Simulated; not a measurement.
# HgSe under a change: pressure 4.5 GPa

Take HgSe in the zinc blende structure (space group F-43m, No. 216; a = 6.133 Å) as the base.

One thing is altered: cell and atoms relaxed at a pressure of 4.5 GPa.

Calculations: plane-wave PAW DFT at the PBEsol level (unnamed code 420 eV), no spin-orbit coupling, earlier PAW set. Settings: 9×9×9 k-points, 0.05 eV Fermi–Dirac smearing.

| quantity | base | changed | shift |
|---|---|---|---|
| density | 8.05 g/cm³ | 8.66 g/cm³ | +0.61 g/cm³ |
| lattice parameter a | 6.133 Å | 5.986 Å | -0.147 Å |
| enthalpy H = E + PV relative to the base's energy | – | +0.78 eV/atom | – |
| band gap | zero | zero | – |

Final structure:

```yaml
crystal:
  lattice:
    - [0.00000, 2.99316, 2.99316]
    - [2.99316, 0.00000, 2.99316]
    - [2.99316, 2.99316, 0.00000]
  atoms:
    - { symbol: Se, position: [0.25000, 0.25000, 0.25000] }
    - { symbol: Hg, position: [0.00000, 0.00000, 0.00000] }
```

The mesh was chosen for an insulator and is coarse for the gapless case. Spin-orbit coupling, missing from the scalar runs, can matter with Hg. Load acts through the strain it causes; cell and atoms are relaxed under it. No phonon test of stability was made. Tetrahedral semiconductors of this kind turn to denser phases somewhere between about 1 and 50 GPa; those were not computed. Real HgSe has already left zinc blende for the cinnabar structure at 4.5 GPa, so the compressed cell here is hypothetical. The final runs are not spin-polarised. The zero gap of the base agrees with the usual picture of zinc blende HgSe as a semimetal with inverted bands.
